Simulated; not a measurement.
# H2 adsorbed on different surfaces

These are PBE-D3(BJ) (plane waves to 420 eV, PAW) values and carry that method's errors. Energies are static, against the free molecule and the relaxed surface, one molecule a surface cell, each from one prepared geometry; negative means bound. H2 is intact in every row, so these are energies of the molecular state before any dissociation, not of H atoms bonded to the surface. Cells are small and meshes coarse, so shifts of a tenth of an eV are possible. Spin was allowed only where an open shell was expected (on metallic slabs mostly not); no spin-orbit coupling or Hubbard U.

```json
[
 {"surface": "C(100)-2x1:H with two neighbouring bare sites", "adsorption energy (eV)": "-0.06", "of which D3 dispersion (eV)": "-0.05"},
 {"surface": "Si(100) with buckled dimers", "adsorption energy (eV)": "-0.10", "of which D3 dispersion (eV)": "-0.07"},
 {"surface": "MgO(100)", "adsorption energy (eV)": "-0.11", "of which D3 dispersion (eV)": "-0.10"},
 {"surface": "wurtzite AlN(10-10)", "adsorption energy (eV)": "-0.31", "of which D3 dispersion (eV)": "-0.13"},
 {"surface": "C(100)-2x1:H with two bare dimers", "adsorption energy (eV)": "-0.08", "of which D3 dispersion (eV)": "-0.06"},
 {"surface": "C(111):H with two neighbouring bare sites", "adsorption energy (eV)": "-0.11", "of which D3 dispersion (eV)": "-0.09"}
]
```

Problem. By roughly what factor does the residence time at 473 K on the strongest binder exceed that on the weakest, for equal prefactors?

Solution. Residence times go as exp(-E_ads / kT) with kT = 0.0408 eV, so the ratio is exp((0.31 - 0.06) / 0.0408) = a few hundred, for wurtzite AlN(10-10) over C(100)-2x1:H with two neighbouring bare sites. This is rough, since a shift of a tenth of an eV would change it strongly.
